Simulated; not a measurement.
For TlF (Pbcm, No. 57), PBEsol (plane waves, PAW) gives:

```
Quantity                             Result
-----------------------------  ------------
cohesive energy                3.53 eV/atom
band gap at the measured cell       2.84 eV
```

Question: What does HSE06 (PAW) give for the same quantities?

Answer: 
- cohesive energy: 3.12 eV/atom (decreases by 0.41 eV/atom)
- band gap at the measured cell: 3.81 eV (grows by 0.97 eV)

Changes are worked out from the printed values.

Unless a cell is named, each level is at its own relaxed cell (PBEsol 21.07, HSE06 25.19 Å³/atom; measured 21.68). HSE06's cell comes from a single relaxation without a volume scan, and ended much more open than the measured one, with b and c stretched and a slightly shortened. Its cohesive energy belongs to that expanded structure.

Levels without +SOC leave out spin–orbit coupling, which shifts energies and cells of such heavy elements.

Spin–orbit coupling is included only where a level's name says +SOC; with heavier elements it mostly lowers gaps and can invert bands. Density-functional gaps are differences of (generalised) Kohn–Sham levels.

The program's density-functional and Hartree–Fock values are scalar-relativistic unless marked +SOC, with PAW data made under PBE.
